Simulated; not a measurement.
BBi (model structure, started from the wurtzite type, P6₃mc, No. 186, 4 atoms in the cell), treated with G0W0@PBEsol (hard PAW, contour deformation).

The same calculation (at the PBEsol cell, 20.215 Å³/atom) with different numerical settings; throughout: k mesh 3×3×2:

```
run  response cutoff (eV)  empty bands  quasiparticle gap on the mesh (eV)  quasiparticle gap at Γ (eV)   rough time
---  --------------------  -----------  ----------------------------------  ---------------------------  -----------
1                     100          337                               0.365                        0.365   100 core-s
2                     150          620                               0.379                        0.379   7 core-min
3                     250         1333                               0.370                        0.370  40 core-min
4                     300         1753                               0.372                        0.372  90 core-min
```

In the column quasiparticle gap on the mesh (eV) the first row differs from the last by -0.007 and the next to last by -0.002.

The last row is no converged limit: other settings stay fixed. The PBEsol gap at Γ, from which G0W0 starts, is only 0.008 eV, so the screening depends strongly on the k mesh, and 3×3×2 is coarse for it. The rows show how the gap changes with the response cutoff and empty bands on this mesh, not a reliable gap of the structure.

Spin–orbit coupling is not included.

Note: filled d or f shells below the valence bands can shift G0W0 gaps through exchange with them, which wasn't tested here.

A model structure was made by putting elements into a prototype or built by hand; it is no filed structure, need not be a known phase, and can be a saddle point held by its symmetry.
